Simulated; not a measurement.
The reference is MoS₂ (space group P6_3/mmc, No. 194; a = 3.1090 Å, c = 11.7090 Å; layered, stacked along the Cartesian z axis). Axes: x lies along a and z along c of the hexagonal cell.

Computed with PBEsol-D3(BJ) (PAW; 420 eV plane waves; no spin-orbit coupling).

Strains are applied to the cell and any free atomic positions relax.

One change was made to it. Results:

The valence-band top at Γ (three highest levels, from the VBM) changes from 0.00, -0.96, -1.60 eV to 0.00, -0.97, -1.62 eV; the pressure (mean of the normal stresses, compression positive) goes from zero to 0.17 GPa; the largest internal atomic displacement is 0.062 Å.

Task: Which of these changes matches the shifts?
(A) tensor shear ε_xz = +0.67 %
(B) tensor shear ε_xz = +1.33 %
(C) tensor shear ε_xz = +2.00 %

Result: C, tensor shear ε_xz = +2.00 %. For comparison, the valence-band top at Γ in the other runs: tensor shear ε_xz = +0.67 % gives 0.00, -0.96, -1.60 eV; tensor shear ε_xz = +1.33 % gives 0.00, -0.96, -1.61 eV.

No phonon test of stability was made.
